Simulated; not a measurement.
## InP under load (space group P6_3mc): band-edge transport data

Here is the system:

```
InP
1.0
    4.22057     0.00000     0.00000
   -2.11029     3.65512     0.00000
    0.00000     0.00000     6.92222
In P
2 2
Direct
  0.33333   0.66667   0.00004
  0.66667   0.33333   0.50004
  0.33333   0.66667   0.37496
  0.66667   0.33333   0.87496
```

Computed with r2SCAN with spin-orbit coupling, rigid bands (plane waves, PAW). Condition of this run: hydrostatic pressure of -3 GPa (compression positive) (the target of the relaxation). Geometry: cell and atoms relaxed with PBEsol, then loaded as said.

The band gap is 0.87 eV and the electron conductivity mass (300 K, dilute) comes out as 0.081 (x), 0.081 (y), 0.070 (z) mₑ. The hole conductivity mass (300 K, dilute) is 0.73 (x), 0.73 (y), 1.07 (z) mₑ and the effective density of states N_c (300 K) comes out as 5.1e17 cm⁻³. The effective density of states N_v (300 K) comes out as 1.7e19 cm⁻³, the density-of-states mass, electrons is 0.075 mₑ and the density-of-states mass, holes comes out as 0.78 mₑ. The Seebeck coefficient, n-type 1e19 cm⁻³, 300 K is -52 μV/K, the Seebeck coefficient, p-type 1e19 cm⁻³, 300 K is 304 μV/K and the best p-type power factor at 300 K for τ = 10 fs (best axis; densities from 1e16 to 1e21 cm⁻³ tried, whether or not they can be reached) is 7.9 μW/(cm·K²) at 3e20 cm⁻³.

Rigid bands; masses and Seebeck coefficients take one relaxation time τ for all states and one kind of carrier; polarons and phonon drag are left out. Geometry: cell and atoms relaxed with PBEsol.

InP under load (space group P6_3mc) is not the form stable at room temperature and pressure; it is a metastable, high-pressure, high- or low-temperature or hypothetical form.
